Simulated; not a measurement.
Input for fcc Rh, six planes-slab alone, frozen as in the stack:

Input:
```yaml
crystal:
  lattice:
    - [2.665482539, 0.0, 0.0]
    - [-1.33274127, 2.308375592, 0.0]
    - [0.0, 0.0, 35.232]
  atoms:
    - { symbol: Rh, position: [0.333333333, 0.666666667, 0.258509922] }
    - { symbol: Rh, position: [0.666666667, 0.333333333, 0.320288825] }
    - { symbol: Rh, position: [0.0, 0.0, 0.382268263] }
    - { symbol: Rh, position: [0.333333333, 0.666666667, 0.444929979] }
    - { symbol: Rh, position: [0.666666667, 0.333333333, 0.507150201] }
    - { symbol: Rh, position: [0.0, 0.0, 0.570205104] }
  symmetry: { detect: true }
basis:
  ecutwfc: 420
  ecutrho_ratio: 4
  xc_grid: 2
kpoints:
  mp_grid: { grid: [18, 18, 1] }
hamiltonian:
  xc: pbe
  dispersion: d3bj
  pseudopotentials: { kind: paw }
scf:
  n_extra_bands: 21
  occupations: { method: fermi_dirac, width: 0.05 }
output:
  forces: true
  eigenvalues: true
efield:
  axis: 3
  dipole_correction: true
```

The numbers are results of PBE+D3(BJ) (plane waves to 420 eV, PAW), not measurements. Scalar-relativistic, without spin–orbit coupling. Its k-point mesh 18×18×1, Fermi–Dirac width 0.05 eV. A dipole correction is on.

Q: What does the end of the output print (band table and long remarks left out, numbers rounded to eight decimals)?

A: 
```
SCF converged after 8 iterations
Free energy (F): -38418.980353 eV
Harris-Foulkes:  -38418.980353 eV  (|F-HF|=1.40e-7)
Internal energy: -38418.910568 eV  (E = F + TS)
E sigma→0 (E₀):  -38418.945461 eV
Entropy (-TS):   -0.069786 eV (-11.631 meV/atom)
Fermi energy:    5.333752 eV
Dipole field:    D = -0.000485 V/Å  (p = -0.000581 e·Å, saw-weighted, corrected)
Work function:   Φ+ = 5.1762 eV   Φ− = 5.1591 eV
Levels:          The Fermi level and band energies are counted from a zero that moves with the ramp; work functions are not
--- Per-component energies (eV) ---
  E_band       = -2239.747133
  E_kinetic    = 3440.393076
  E_local      = -365367.552443  (includes V_loc(G=0)·N_el)
  E_nonlocal   = 2130.251800
  E_hartree    = 180427.584966
  E_xc         = -1330.304062
  E_vxc        = -1669.844619  (∫ρ·V_xc dr)
  E_paw        = -21522.482413  (= ΣΔE_a)
  E_vpaw       = -1628.115681  (= ΣTr[D̂ρ^β])
  E_aug_tail   = 0.005059  (compensation charges beyond the density's cutoff)
  E_efield     = 0.000000  (sawtooth field / dipole correction)
  E_vefield    = -0.000810  (∫n·V_field dr)
  E_ewald      = 163806.451292
  E_disp       = -3.257842  (pairwise vdW)
  E_smearing   = -0.069786  (= −TS)
  E_closure    = 0.000000  (closes the sum)
  Σ components = -38418.980353   (vs F -38418.980353, Δ=0.00e0)
--- Forces (eV/Å), atoms counted from 1 ---
  atom   1  Rh    0.00000000    0.00000000    -0.00019595
  atom   2  Rh     0.00000000     0.00000000    -0.01982662
  atom   3  Rh     0.00000000    0.00000000    -0.02279631
  atom   4  Rh     0.00000000     0.00000000     0.12408112
  atom   5  Rh     0.00000000    0.00000000     0.26457661
  atom   6  Rh    0.00000000     0.00000000    -0.34583504
  max |Σ_I F_I| component: 3.81e-6 eV/Å
```

Cost: very roughly 21 core-seconds.
